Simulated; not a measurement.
K2Te: energy against strain

K2Te (antifluorite, Fm-3m, 44.138 Å³/atom and stress up to 0.01 GPa in the relaxed cell) under an equal strain ε in the (111) plane with the normal axis free, as in a coherent film. PBEsol in a plane-wave DFT program (PAW, default set), 420 eV, 7×7×7 Γ-centred mesh, Fermi-Dirac smearing 0.05 eV; ions are relaxed, or left where forces stay under 0.02 eV/Å, within the symmetry of each cell.

Here s stands for strain and y for E less E0.

```csv
strain (%),E less E0 (meV/atom)
-2.50,?
-1.25,1.12
-0.83,0.50
-0.42,0.13
0.00,0.00
0.42,0.11
0.83,0.45
1.25,1.02
```

Q: Using a parabola, estimate the missing y at s = -2.50 from the other rows, showing the fit.

A: Least squares gives y = 0.000 - 0.0360·s + 0.6851·s². Residuals (row less fit): 0.005, -0.002, -0.006, 0.000, 0.004, 0.008, -0.005; standard error 0.007 (degrees of freedom: 4). The quadratic coefficient over the volume, 0.6851 meV × 10⁴ × 0.1602 / 44.138 Å³, is the biaxial elastic modulus of this plane = 24.9 ± 0.1 GPa (± standard error of the fit, which holds the terms cut off). At the withheld row, y = 0.000 - 0.0360 × (-2.50) + 0.6851 × (-2.50)² = 4.372 meV/atom. The calculation gives 4.52 meV/atom, 0.148 meV/atom above the prediction (3.3 % of the range of y in the table). The row lies outside the fitted rows, so this is an extrapolation. From the scatter of the fitted rows alone, a prediction at this place has a standard error of 0.025 meV/atom, so the miss is 5.9 times that.

A polynomial of degree 3 through the 12 other runs of the series gives 4.52 there, so most of the miss is curvature that the fit leaves out. The start is a measured cell from the literature; how it stands against other phases or cation orders wasn't checked. Spin-orbit coupling is left out, which can shift these values for the heavy elements here. Rows are the converged runs of the series near zero and its far end, less any whose ions stayed unrelaxed beside relaxed ones; series whose fitted rows scatter by over a few per cent of the range, as at a crossing or softening among them, aren't shown in this form. Most that stay on the fit to the last digits aren't either.
